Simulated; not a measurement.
Consider Y in the hcp (Mg type) structure (space group P6_3/mmc, No. 194; a = 3.6523 Å, c = 5.7029 Å; relaxed with 0.1 eV smearing). Axes: x lies along a and z along c of the hexagonal cell.

Level of theory: PBE, scalar-relativistic without spin-orbit coupling.

Strains are applied to the cell and any free atomic positions relax.

One change was made to it. Results:

| quantity | base | after |
|---|---|---|
| shortest interatomic distance | 3.546 Å | 3.505 Å |
| band gap | zero | zero |
| energy relative to the base (free energy F) | 0 meV/atom | +2.1 meV/atom |

Task: Which change produced these results?
A. tensor shear ε_xz = +1.43 %
B. tensor shear ε_xz = +0.86 %
C. tensor shear ε_xz = +0.29 %
D. tensor shear ε_xz = +0.57 %
E. tensor shear ε_xz = +2.00 %

Result: A, tensor shear ε_xz = +1.43 %. For comparison, the energy relative to the base in the other runs: tensor shear ε_xz = +0.29 % gives +0.1 meV/atom; tensor shear ε_xz = +0.57 % gives +0.3 meV/atom; tensor shear ε_xz = +2.00 % gives +4.1 meV/atom; tensor shear ε_xz = +0.86 % gives +0.8 meV/atom.

Stability against distortions was not tested. All final runs are without spin polarisation.
